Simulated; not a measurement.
Starting structure for the (100) surface of germanium (2x1 monohydride; a constructed slab, bottom: dihydride, held).

```
CELL_PARAMETERS angstrom
      8.14587     0.00000     0.00000
      0.00000     4.07294     0.00000
      0.00000     0.00000    31.50000
ATOMIC_POSITIONS crystal
  Ge 0.25000 0.00000 0.33494
  Ge 0.75000 0.00000 0.33494
  Ge 0.25000 0.50000 0.38065
  Ge 0.75000 0.50000 0.38065
  Ge 0.00000 0.50000 0.42637
  Ge 0.50000 0.50000 0.42637
  Ge 0.00000 0.00000 0.47208
  Ge 0.50000 0.00000 0.47208
  Ge 0.25000 0.00000 0.51780
  Ge 0.75000 0.00000 0.51780
  Ge 0.25000 0.50000 0.56351
  Ge 0.75000 0.50000 0.56351
  Ge 0.00000 0.50000 0.60923
  Ge 0.50000 0.50000 0.60923
  Ge 0.09679 0.00000 0.64992
  Ge 0.40321 0.00000 0.64992
  H  0.39806 0.00000 0.30303
  H  0.10194 0.00000 0.30303
  H  0.89806 0.00000 0.30303
  H  0.60194 0.00000 0.30303
  H  0.03312 0.00000 0.69697
  H  0.46688 0.00000 0.69697
```

These are PBE (plane waves to 420 eV, PAW) values and carry that method's errors.

Set-up: 22 atoms, H6Ge16, 12.4 Å thick at the start with caps and adatoms (thin: gaps and levels are the slab's own); mesh 3x6x1; 0.025 eV smearing; dipole correction on; 8 atoms held, the rest relaxed; start symmetry kept, larger cells not searched; no spin, no spin-orbit, no U. Held atoms (counted from 1): 1, 2, 3, 4, 17, 18, 19, 20.

Problem. Which atoms move most when this structure relaxes, how far, and what energy is gained?

Solution. the energy falls by 0.18 eV. Moves over a fifth of the largest (Å, atoms counted from 1):

```json
[
 {"atom": "Ge11", "Δx": "0.00", "Δy": "0.00", "Δz": "-0.18"},
 {"atom": "Ge13", "Δx": "0.12", "Δy": "0.00", "Δz": "-0.03"},
 {"atom": "Ge14", "Δx": "-0.12", "Δy": "0.00", "Δz": "-0.03"},
 {"atom": "Ge9", "Δx": "0.00", "Δy": "0.00", "Δz": "-0.12"},
 {"atom": "Ge12", "Δx": "0.00", "Δy": "0.00", "Δz": "0.10"},
 {"atom": "H21", "Δx": "-0.02", "Δy": "0.00", "Δz": "-0.07"},
 {"atom": "H22", "Δx": "0.02", "Δy": "0.00", "Δz": "-0.07"},
 {"atom": "Ge10", "Δx": "0.00", "Δy": "0.00", "Δz": "0.06"},
 {"atom": "Ge15", "Δx": "-0.02", "Δy": "0.00", "Δz": "-0.05"},
 {"atom": "Ge16", "Δx": "0.02", "Δy": "0.00", "Δz": "-0.05"},
 {"atom": "Ge7", "Δx": "-0.04", "Δy": "0.00", "Δz": "-0.02"},
 {"atom": "Ge8", "Δx": "0.04", "Δy": "0.00", "Δz": "-0.02"}
]
```

Path of the relaxation:

| step | E − E_final (eV) | largest force component (eV/Å) |
|---|---|---|
| 1 | 0.175 | 0.810 |
| 2 | 0.018 | 0.369 |
| 3 | 0.012 | 0.214 |
| 4 | 0.000 | 0.017 |
| 5 | 0.000 | 0.017 |
